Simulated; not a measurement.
An input (PBE (plane waves to 420 eV, PAW, scalar-relativistic without spin-orbit coupling)):

Input:
```yaml
crystal:
  lattice:
    - [3.0101328992, 0, 0]
    - [-1.5050664496, 2.5309238441, 0]
    - [0, 0, 2.8461919768]
  atoms:
    - { symbol: W, position: [0, 0, 0] }
    - { symbol: C, position: [0.3333333333, 0.6666666667, 0.5] }
basis: { ecutwfc: 420, ecutrho_ratio: 4, xc_grid: 2, fft_grid_basis: typed }
kpoints: { mp_grid: { grid: [23, 23, 20] } }
hamiltonian:
  xc: pbe
  dispersion: none
  pseudopotentials: { kind: paw }
scf: { occupations: { method: fermi_dirac, width: 0.1 }, convergence: { dr2_threshold: 0.0000000002 } }
relax: { f_tol: 0.005, max_steps: 50 }
output: { forces: true, stress: true }
checkpoint: { write: state.ck, write_every: 1000 }
```

Question: Which symmetry and how many k-points will the program report, and about how many plane waves at Γ?

Answer: Space group Amm2 (ITA 38) with 4 operations, k-points 1584 of 10580, and 405 plane waves at Γ.

Question: And the final pressure?

Answer: -9.98 GPa (compression positive).

The cells carry an imposed strain or load. Stability against distortions was not tested. The final runs are not spin-polarised. The cell was made from WC (space group P-6m2, No. 187) by this change: uniaxial strain ε_xx = +3.00 %.
